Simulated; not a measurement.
Start of a relaxation of Ag(Ga,In)S2 alloy cell Ag4Ga3InS8 (chalcopyrite start), prepared with a machine-learned potential:

```xyz
16
Lattice="5.8113 0.0000 0.0000 0.0000 5.8113 0.0000 0.0000 0.0000 10.8216" Properties=species:S:1:pos:R:3 pbc="T T T"
Ag     0.0000     0.0000     0.0656
Ag     2.9056     2.9056     5.3452
Ag     0.0000     2.9056     2.7054
Ag     2.9056     0.0000     8.1162
Ga     0.0000     0.0000     5.3217
Ga     2.9056     2.9056     0.0891
Ga     2.9056     0.0000     2.7054
In     0.0000     2.9056     8.1162
S      1.3345     1.3537     6.6289
S      4.1620     4.3620     1.4013
S      4.2594     1.5711     9.6036
S      1.4563     4.5549     4.0096
S      1.6492     1.4493     1.4013
S      4.4768     4.4576     6.6289
S      4.3550     1.2564     4.0095
S      1.5519     4.2402     9.6036
```

Method: PBE (plane waves to 420 eV, PAW). Scalar-relativistic, without spin–orbit coupling. Its k-point mesh 4×4×2, Fermi–Dirac width 0.01 eV.

Held fixed: nothing of the cell; free forces relaxed under 0.03 eV/Å.

**Question.** What does it relax into, and how much energy is released?

**Answer.** The energy falls by 0.024 eV, and the end has space group P-4, which the start had and the run cannot lower.

```xyz
16
Lattice="5.8074 0.0000 0.0000 0.0000 5.8074 0.0000 0.0000 0.0000 10.8639" Properties=species:S:1:pos:R:3 pbc="T T T"
Ag     0.0000     0.0000     0.0736
Ag     2.9037     2.9037     5.3583
Ag     0.0000     2.9037     2.7160
Ag     2.9037     0.0000     8.1479
Ga     0.0000     0.0000     5.3478
Ga     2.9037     2.9037     0.0842
Ga     2.9037     0.0000     2.7160
In     0.0000     2.9037     8.1479
S      1.3136     1.3702     6.6739
S      4.1510     4.3511     1.4026
S      4.2739     1.5901     9.6219
S      1.4475     4.5600     4.0293
S      1.6564     1.4562     1.4026
S      4.4938     4.4372     6.6739
S      4.3599     1.2473     4.0293
S      1.5335     4.2172     9.6219
```
